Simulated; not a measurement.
The parent structure is ZrN in the rock salt structure (space group Fm-3m, No. 225; a = 4.587 Å; relaxed with 0.1 eV smearing). Axes: x, y, z lie along the cube axes.

Computed with r2SCAN (plane waves to 500 eV, PAW, scalar-relativistic without spin-orbit coupling), earlier PAW set.

A first run, uniaxial strain ε_xx = −1.83 %, gives secant values C11 ≈ 620 GPa and C12 ≈ 120 GPa from its stress. A second run applies biaxial strain +1.17 %, plane normal [001], relaxed out of plane.

Question: What does linear elasticity predict for −ε⊥/ε∥ in the second run, and what does the run give?

Answer: Linear elasticity: 2 C12/C11 = 0.39. The run gives 0.42; any difference comes from nonlinear terms at these strains and numerical noise.

No phonon test of stability was made. All final runs are without spin polarisation.

The program is an electronic-structure code.
